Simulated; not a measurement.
Levels about the gap of amorphous Nb20O50 (70 atoms in a cell of 996 Å³, 4.43 g/cm³; zone centre alone, so wide bands show as single levels with stretches between that a denser mesh fills), at the geometry that PBE relaxed, where it gives 0.0 GPa on a denser mesh. The participation number counts the atoms over which a state spreads; weights are charges in smoothed Voronoi cells. The levels come from a single point, so bond lengths are those of that geometry. Method of the levels: PBE, scalar-relativistic without spin-orbit coupling. Sampling: the zone centre alone; Fermi-Dirac width 0.02 eV; no spin polarisation. At PBE most levels at the filled edge of the gap spread over fewer atoms than those at the empty edge, but a cell of 70 atoms is too small to tell band-tail states from extended ones.

A CHGNet melt-quench gave the starting glass, which DFT then relaxed. O atoms were pushed apart under 1.9 Å during the dynamics, to hinder bonds among them. The hot cell started wider than the set density and was brought back towards it in steps. It is the lowest in DFT energy of 2 quenches. It is a model cell: composition and starting density were chosen by hand, and all elements were melted together. No dispersion term was used. Its density started from a set value of 4.55 and ended at 4.43 g/cm³. Cooling (nominally 420 K/ps over its main leg) ran many orders faster than in experiment, which tends to leave more defects and strain. Values belong to this one cell and scatter from quench to quench. Volume and shape were free in the relaxation. On a 2×2×2 Γ-centred mesh force components of up to 0.13 eV/Å stay, since the relaxation ran on the zone centre alone.

| E - E(highest filled), eV | filling | participation number | largest on | weight O | weight Nb |
|---|---|---|---|---|---|
| -0.29 | filled | 20.4 | O, 3 neighbours | 0.94 | 0.06 |
| -0.28 | filled | 20.6 | O, 2 neighbours | 0.95 | 0.05 |
| -0.22 | filled | 11.1 | O, 2 neighbours | 0.96 | 0.04 |
| -0.14 | filled | 16.7 | O, 3 neighbours | 0.94 | 0.06 |
| -0.11 | filled | 16.3 | O, 2 neighbours | 0.95 | 0.05 |
| -0.04 | filled | 7.5 | O, 2 neighbours | 0.96 | 0.04 |
| 0.00 | filled | 14.0 | O, 3 neighbours | 0.96 | 0.04 |
| 2.80 | empty | 20.0 | Nb, 6 neighbours | 0.30 | 0.70 |
| 2.87 | empty | 26.8 | Nb, 5 neighbours | 0.30 | 0.70 |
| 2.96 | empty | 24.6 | Nb, 6 neighbours | 0.30 | 0.70 |
| 3.00 | empty | 15.9 | Nb, 6 neighbours | 0.31 | 0.69 |
| 3.11 | empty | 26.3 | Nb, 6 neighbours | 0.33 | 0.67 |
| 3.22 | empty | 27.3 | Nb, 6 neighbours | 0.33 | 0.67 |
| 3.23 | empty | 20.3 | Nb, 6 neighbours | 0.32 | 0.68 |

Most localised among these is the filled level at -0.04 eV, on a O atom, which has 2 neighbours (Nb 1.88 Å, Nb 2.02 Å).
